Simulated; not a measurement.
## Amorphous carbon (C80)

The cell was made by melting and quenching with the CHGNet potential and then relaxed with DFT. The hot cell started wider than the set density and was brought back towards it in steps. It is the lowest in DFT energy of 2 quenches. It is a model cell: composition and starting density were chosen by hand, and all elements were melted together. The geometry includes D3(BJ) dispersion.

Computed with PBE-D3(BJ), scalar-relativistic without spin-orbit coupling (plane waves to 420 eV, PAW). Geometry, pressure, stress and energy are those of the PBE run. Its sampling: a 2×2×2 Γ-centred mesh; Fermi-Dirac width 0.01 eV; collinear spin, started from moments on atoms (at the end a net moment of 0.5 μB, with unpaired spins of both signs, a broken-symmetry state; no other order was tried). In the spin-polarised cell the level spacing at the Fermi energy can part levels of unlike spin. The levels at the Fermi energy are partly filled. A closed spacing in one fast-quenched cell at PBE doesn't show the material to be a metal.

```yaml
number_of_atoms_in_the_cell: 80
Density (volume relaxed, with D3(BJ)): 2.32 g/cm^3
volume_per_atom: 8.60 Å³
Pressure on a 2×2×2 Γ-centred mesh: 0.00 GPa
Largest force and stress component on that mesh (the relaxation ran on one k-point at (1/4, 1/4, 1/4)): 0.23 eV/Å and 9.7 GPa
Energy relative to graphite (lowest mix at this level among the phases computed, not always the ambient ones): 0.753 eV/atom
Level spacing at the Fermi energy on a 2×2×2 Γ-centred mesh (PBE): within the smearing (under twice its width)
net_moment: 0.50 μB (unpaired spins of both signs, a broken-symmetry state)
```

Bonds are counted up to C-C 1.78 Å.

- Mean coordination of C = 3.12 (4 with 2, 62 with 3, 14 with 4)
- Mean C-C bond = 1.468 Å (spread 0.075 Å, 125 counted)
- Bond angle at C = mean 116.4°, spread 12.2°

Its density started from a set value of 2.49 g/cm³. The quench (nominally 820 K/ps over its main leg) was far faster than any real one, so the model tends to hold more defects than a real film. A cell of this size samples the disorder only roughly. The volume was free in the relaxation, at fixed shape. Stress components on the final sampling reach 9.7 GPa. On a 2×2×2 Γ-centred mesh force components of up to 0.23 eV/Å stay, since the relaxation ran on one k-point at (1/4, 1/4, 1/4).
